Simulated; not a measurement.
Start of a relaxation of rock-salt TaN (0 0 1) on zinc-blende InP (0 0 1) (film strained to the substrate, started from cuts of the bulks and a machine-learned relaxation), prepared with a machine-learned potential:

```
CELL_PARAMETERS angstrom
      4.21436     0.00000    -0.02656
      0.00000     4.21436    -0.02557
     -1.24572    -0.88761    31.42488
ATOMIC_POSITIONS crystal
  In 0.04296 0.01265 0.18548
  In 0.51067 0.43145 0.09037
  In 0.11570 0.07505 0.37388
  In 0.57435 0.54664 0.27986
  In 0.69655 0.60520 0.46848
  P  0.02387 0.49461 0.13792
  P  0.42639 0.91824 0.04285
  P  0.09146 0.56213 0.32689
  P  0.55906 0.03305 0.23273
  P  0.21681 0.68337 0.51543
  P  0.63687 0.09653 0.42114
  N  0.05407 0.99891 0.65712
  N  0.54912 0.50350 0.65724
  N  0.54275 0.99694 0.59795
  N  0.02418 0.48120 0.60047
  N  0.13787 0.05701 0.80875
  N  0.63814 0.55906 0.80907
  N  0.61550 0.04907 0.74885
  N  0.11582 0.54908 0.74906
  N  0.15261 0.11466 0.95782
  N  0.66947 0.59543 0.96002
  N  0.63548 0.08632 0.90045
  N  0.13992 0.59250 0.90116
  Ta 0.55452 0.00198 0.67018
  Ta 0.05308 0.50090 0.67062
  Ta 0.03570 0.98000 0.58436
  Ta 0.51986 0.49007 0.58446
  Ta 0.64505 0.06021 0.82207
  Ta 0.14514 0.55806 0.82269
  Ta 0.11317 0.04853 0.73536
  Ta 0.61271 0.54931 0.73549
  Ta 0.66124 0.10251 0.97329
  Ta 0.17206 0.61960 0.97384
  Ta 0.12933 0.08949 0.88738
  Ta 0.63120 0.58520 0.88806
```

Method: PBE (plane waves to 420 eV, PAW). Spin–orbit coupling is left out; the runs are not spin-polarised. Its k-point mesh 7×7×1, Fermi–Dirac width 0.05 eV.

Held fixed: cell quantities a, b, gamma; free forces relaxed under 0.04 eV/Å.

Task: What does it relax into, and how much energy is released?

Result: The energy falls by 1.837 eV, and the end has space group P1.

```
CELL_PARAMETERS angstrom
      4.21283    -0.00033    -0.11650
      0.00035     4.21443    -0.00500
     -1.91273    -0.73138    31.91778
ATOMIC_POSITIONS crystal
  In 0.92921 0.96621 0.18567
  In 0.36673 0.48197 0.09229
  In 0.05706 0.00128 0.37268
  In 0.49218 0.48499 0.27918
  In 0.58824 0.51811 0.46607
  P  0.89757 0.45775 0.13873
  P  0.32968 0.96740 0.04423
  P  0.02337 0.49281 0.32595
  P  0.46040 0.97649 0.23240
  P  0.12591 0.52513 0.51409
  P  0.58825 0.00967 0.41961
  N  0.05822 0.04749 0.64323
  N  0.55257 0.54797 0.64548
  N  0.52823 0.03749 0.58695
  N  0.01861 0.53857 0.59401
  N  0.16794 0.07749 0.80622
  N  0.66710 0.57704 0.80553
  N  0.63205 0.06712 0.75269
  N  0.13144 0.56751 0.75222
  N  0.27372 0.11351 0.96434
  N  0.77851 0.60042 0.97136
  N  0.74072 0.09780 0.91509
  N  0.23926 0.60466 0.91284
  Ta 0.56691 0.05089 0.66171
  Ta 0.06628 0.55111 0.66250
  Ta 0.01284 0.03511 0.57433
  Ta 0.52348 0.53572 0.57803
  Ta 0.67877 0.07979 0.82269
  Ta 0.17867 0.58075 0.82280
  Ta 0.12095 0.06438 0.73554
  Ta 0.62008 0.56419 0.73563
  Ta 0.78700 0.10966 0.98396
  Ta 0.28432 0.60067 0.98032
  Ta 0.22802 0.09919 0.89586
  Ta 0.72840 0.59812 0.89656
```
